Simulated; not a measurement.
**Input and output of a self-consistent single point for Mg₃Sb₂ (P-3m1, 5 atoms in the cell) (unnamed code)**

Computed with LDA (PW92), default PAW files made with PBE (plane waves; the unnamed code).

Input as run:

Unnamed-code input:
```yaml
# Mg3Sb2
crystal:
  lattice:
    - [2.27316000, -3.93722900, 0.00000000]
    - [2.27316000, 3.93722900, 0.00000000]
    - [0.00000000, 0.00000000, 7.20831000]
  atoms:
    - { symbol: Mg, position: [0.00000000, 0.00000000, 0.00000000] }
    - { symbol: Mg, position: [0.33333333, 0.66666667, 0.63400000] }
    - { symbol: Mg, position: [0.66666667, 0.33333333, 0.36600000] }
    - { symbol: Sb, position: [0.33333333, 0.66666667, 0.22800000] }
    - { symbol: Sb, position: [0.66666667, 0.33333333, 0.77200000] }
basis:
  ecutwfc: 420.0 eV
kpoints:
  mp_grid: { grid: [6, 6, 4] }
hamiltonian:
  xc: lda
  pseudopotentials: { kind: paw }
scf:
  occupations: { method: fermi_dirac, width: 0.02 eV }
output:
  forces: true
  eigenvalues: true
  stress: true
```

The program printed (abridged):

```
WARN dft: RAYON_NUM_THREADS=1 ignored (pool sized by the plan → 1); use --threads N
Pseudopotentials: kind: paw
Pseudopotential: Mg, paw, valence charge 10
Pseudopotential: Sb, paw, valence charge 15
Crystal: 5 atoms, lattice volume = 129.028 Å³
Basis set: ecut = 420 eV, 2539 PW (Γ)
Bands: 36, of which v1, the nominal top of the filled ones, is band 30 counted from 1 (29 counted from 0)
Symmetry: 12 space group operations
Space group: P-3m1 (ITA 164), of the structure as read, at distance tolerance 5.1e-5 Å
k-points: 24 of 144
PAW frozen core: Mg, regenerated for the run's functional, and the local potential with it
PAW frozen core: Sb, regenerated for the run's functional, and the local potential with it
Initial density: superposition of atomic densities (neutral atoms: chi_scale 0, normalization atom), corrected by the library's trained network
Initial wavefunctions: pseudopotential atomic-orbital guess
Eigensolver: davidson
Functional: x = slater, c = lda
SCF iter   1: F=—  HF=-18378.459786 eV  |F-HF|=—  |Δ(HF+E_count)|=         —  Δρ=6.89e-3  dr2=2.41e-2  ethr=1.77e-3  ⟨swp⟩=8.5  Hψ=3859  notcnv=0
all-band conjugate gradients solve this SCF's bands
preconditioner: auto → Resta (q_TF=auto, 2.401 Å⁻¹)
SCF iter   2: F=—  HF=-18378.445573 eV  |F-HF|=—  |Δ(HF+E_count)|=   1.42e-2  Δρ=2.96e-3  dr2=5.27e-3  ethr=4.01e-5  ⟨swp⟩=2.2  Hψ=1895  notcnv=0  defer=33
SCF iter   3: F=—  HF=-18378.444347 eV  |F-HF|=—  |Δ(HF+E_count)|=   1.23e-3  Δρ=7.12e-4  dr2=5.54e-4  ethr=8.79e-6  ⟨swp⟩=2.9  Hψ=1606  notcnv=0  defer=33
SCF iter   4: F=—  HF=-18378.444315 eV  |F-HF|=—  |Δ(HF+E_count)|=   3.15e-5  Δρ=1.11e-4  dr2=3.64e-5  ethr=9.24e-7  ⟨swp⟩=1.8  Hψ=894  notcnv=0  defer=33
SCF iter   5: F=—  HF=-18378.444312 eV  |F-HF|=—  |Δ(HF+E_count)|=   3.22e-6  Δρ=3.95e-5  dr2=1.72e-6  ethr=6.07e-8  ⟨swp⟩=2.0  Hψ=1179  notcnv=0  defer=33
SCF iter   6: F=-18378.444312 eV  HF=-18378.444312 eV  |F-HF|=2.82e-8  |Δ(HF+E_count)|=   1.81e-8  Δρ=7.29e-6  dr2=8.32e-8  ethr=1.67e-10  ⟨swp⟩=8.9  Hψ=4530  notcnv=0
SCF 1 converged in 6 iterations: F = -18378.444312 eV  dr2 = 8.32e-8
SCF converged after 6 iterations
Free energy (F): -18378.444312 eV
Harris-Foulkes:  -18378.444312 eV  (|F-HF|=2.82e-8)
Internal energy: -18378.444294 eV  (E = F + TS)
E sigma→0 (E₀):  -18378.444303 eV
Entropy (-TS):   -0.000018 eV (-0.004 meV/atom)
Fermi energy:    7.350340 eV
--- Per-component energies (eV) ---
  E_band       = -1429.355375
  E_kinetic    = 647.571939
  E_local      = -8278.780261  (includes V_loc(G=0)·N_el)
  E_nonlocal   = 1023.990482
  E_hartree    = 3285.137573
  E_xc         = -362.668564
  E_vxc        = -307.783841  (∫ρ·V_xc dr)
  E_paw        = -9671.162574  (= ΣΔE_a)
  E_vpaw       = -1084.631902  (= ΣTr[D̂ρ^β])
  E_aug_tail   = -0.000003  (compensation charges beyond the density's cutoff)
  E_ewald      = -5024.101972
  E_core_change = 1.569085  (= ΣΔE_core)
  E_smearing   = -0.000018  (= −TS)
  E_closure    = 0.000000  (closes the sum)
  Σ components = -18378.444312   (vs F -18378.444312, Δ=0.00e0)
--- Forces (eV/Å), atoms counted from 1 ---
  atom   1  Mg     0.00000000    -0.00000000     0.00000000
  atom   2  Mg     0.00000000    -0.00000000    -0.02663593
  atom   3  Mg    -0.00000000     0.00000000     0.02663593
  atom   4  Sb     0.00000000     0.00000000    -0.05833597
  atom   5  Sb     0.00000000    -0.00000000     0.05833597
  max |Σ_I F_I| component: 1.62e-17 eV/Å
--- Stress (GPa, compression-positive) ---
       -1.382976       0.000000      -0.000000
        0.000000      -1.382976       0.000000
       -0.000000       0.000000      -1.568871
  P = ⅓ Tr σ = -1.4449 GPa (-14.449 kbar)
  The stress holds the Pulay correction. Without it, at fixed plane waves, as pw.x and ABINIT print it: P = -1.4620 GPa
--- Band table (eV; the first three rows and the last of 24) ---
  k-point 0: bands = ["-68.9952", "-68.3300", "-68.3288", "-36.4230", "-36.4158", "-36.4158", "-35.7594", "-35.7594", "-35.7585", "-35.7540", "-35.7540", "-35.7526", "-20.9123", "-20.9123", "-20.9122", "-20.9122", "-20.9055", "-20.9054", "-20.8911", [...]
  k-point 1: bands = ["-68.9952", "-68.3300", "-68.3288", "-36.4230", "-36.4158", "-36.4158", "-35.7594", "-35.7594", "-35.7585", "-35.7540", "-35.7540", "-35.7526", "-20.9126", "-20.9126", "-20.9119", "-20.9119", "-20.9055", "-20.9054", "-20.8911", [...]
  k-point 2: bands = ["-68.9952", "-68.3300", "-68.3288", "-36.4230", "-36.4158", "-36.4158", "-35.7594", "-35.7594", "-35.7585", "-35.7540", "-35.7540", "-35.7526", "-20.9127", "-20.9127", "-20.9117", "-20.9117", "-20.9055", "-20.9054", "-20.8912", [...]
  k-point 23: bands = ["-68.9952", "-68.3294", "-68.3294", "-36.4229", "-36.4160", "-36.4160", "-35.7604", "-35.7601", "-35.7601", "-35.7533", "-35.7524", "-35.7524", "-20.9128", "-20.9124", "-20.9124", "-20.9111", "-20.9039", "-20.9039", [...]
```

The run converged in 6 iterations.

The starting cell has typed, rounded lattice constants, without a prior relaxation at this level. Its lattice was rescaled by up to half a per cent. Spin-orbit coupling is off. The unnamed code's pressure includes its estimate of the finite-basis (Pulay) stress.
